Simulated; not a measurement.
A structure of (Si,Ge) alloy cell Ge22Si5 (diamond start) off equilibrium:

```
CELL_PARAMETERS angstrom
     -0.00002     8.56040     8.56032
      8.56027     0.00011     8.56019
      8.56045     8.56044    -0.00006
ATOMIC_POSITIONS crystal
  Ge 0.99931 0.00183 0.99932
  Ge 0.00334 0.99468 0.33465
  Ge 0.00035 0.99979 0.66624
  Si 0.00014 0.33584 0.99745
  Ge 0.00225 0.33257 0.33225
  Si 0.00086 0.33445 0.66771
  Ge 0.99884 0.66562 0.99947
  Ge 0.00223 0.66737 0.33654
  Si 0.00083 0.66605 0.66326
  Ge 0.33374 0.00023 0.00203
  Si 0.33822 0.99721 0.33422
  Ge 0.33407 0.00249 0.66073
  Si 0.33309 0.33048 0.00140
  Ge 0.33432 0.32772 0.33490
  Ge 0.33061 0.33499 0.66805
  Ge 0.33449 0.66572 0.00045
  Ge 0.33000 0.67125 0.33611
  Ge 0.33422 0.66799 0.66122
  Si 0.66360 0.99972 0.00157
  Ge 0.66075 0.00221 0.33430
  Ge 0.66795 0.99802 0.66802
  Ge 0.66698 0.33330 0.00015
  Ge 0.66720 0.33407 0.33144
  Ge 0.66614 0.33266 0.66840
  Si 0.66889 0.66667 0.99893
  Ge 0.66058 0.67011 0.33321
  Ge 0.66810 0.66635 0.66751
  Ge 0.08137 0.08809 0.08298
  Ge 0.09003 0.08036 0.41425
  Ge 0.08275 0.08806 0.74749
  Ge 0.08669 0.41337 0.07983
  Ge 0.08266 0.41539 0.42110
  Ge 0.07802 0.41963 0.75126
  Ge 0.08284 0.74979 0.08437
  Si 0.08274 0.74774 0.42256
  Ge 0.08259 0.74763 0.74725
  Ge 0.41776 0.08419 0.08686
  Si 0.41443 0.08037 0.41470
  Ge 0.41617 0.08311 0.74970
  Ge 0.41496 0.41392 0.08278
  Ge 0.41505 0.41840 0.41609
  Ge 0.41439 0.41648 0.75464
  Ge 0.42106 0.74808 0.08394
  Si 0.41351 0.75709 0.41442
  Ge 0.41605 0.75086 0.74841
  Ge 0.74750 0.08153 0.08258
  Ge 0.75089 0.08207 0.41614
  Ge 0.74859 0.08148 0.75514
  Ge 0.75359 0.42008 0.07937
  Ge 0.74947 0.41799 0.41649
  Ge 0.75478 0.41490 0.74865
  Ge 0.74627 0.75312 0.08109
  Ge 0.75002 0.75054 0.41556
  Ge 0.75470 0.74635 0.75282
```

These are PBE (plane waves to 420 eV, PAW) values and carry that method's errors. Spin–orbit coupling is left out. Its k-point mesh 2×2×2 shifted by 0.5, 0.5, 0.5, Fermi–Dirac width 0.01 eV.

Q: What forces act on the atoms (eV/Å, in the order given), and what is the pressure?

A: 
```csv
atom,Fx,Fy,Fz
Ge1,-0.050,0.001,-0.047
Ge2,0.066,-0.073,-0.062
Ge3,-0.013,-0.002,-0.023
Si4,0.030,0.065,-0.122
Ge5,0.022,-0.061,-0.063
Si6,-0.100,-0.135,-0.135
Ge7,-0.007,0.031,0.059
Ge8,-0.038,-0.090,-0.041
Si9,0.151,0.075,0.005
Ge10,-0.095,-0.119,-0.004
Si11,0.111,-0.199,-0.093
Ge12,-0.002,0.041,-0.074
Si13,0.074,-0.049,0.135
Ge14,-0.003,-0.068,-0.043
Ge15,-0.097,0.035,-0.023
Ge16,-0.013,-0.108,-0.054
Ge17,-0.051,0.041,-0.045
Ge18,0.106,0.018,0.006
Si19,-0.063,0.038,0.149
Ge20,-0.128,0.042,-0.047
Ge21,0.026,-0.073,-0.012
Ge22,-0.124,-0.067,-0.010
Ge23,0.032,0.039,0.011
Ge24,-0.032,-0.010,0.006
Si25,0.024,-0.003,-0.061
Ge26,-0.022,0.051,0.001
Ge27,-0.084,-0.085,-0.034
Ge28,-0.089,0.000,0.001
Ge29,0.107,0.034,-0.017
Ge30,0.026,0.031,-0.016
Ge31,0.099,0.016,-0.005
Ge32,0.006,0.059,0.019
Ge33,-0.119,0.082,0.090
Ge34,-0.006,0.039,0.112
Si35,-0.077,-0.143,0.098
Ge36,0.060,-0.007,0.059
Ge37,-0.094,-0.029,-0.007
Si38,0.160,0.154,0.188
Ge39,0.039,0.050,0.085
Ge40,0.033,-0.005,0.047
Ge41,-0.001,0.143,0.024
Ge42,-0.118,0.027,0.019
Ge43,-0.028,-0.080,0.033
Si44,-0.156,0.210,-0.094
Ge45,0.022,0.078,0.026
Ge46,0.038,0.018,0.041
Ge47,0.094,0.030,0.028
Ge48,0.000,-0.047,0.028
Ge49,0.078,0.062,-0.063
Ge50,-0.043,0.006,-0.075
Ge51,0.070,0.011,0.011
Ge52,0.008,0.025,-0.020
Ge53,0.146,0.048,-0.003
Ge54,0.023,-0.147,0.012
```

Pressure: -0.28 GPa.
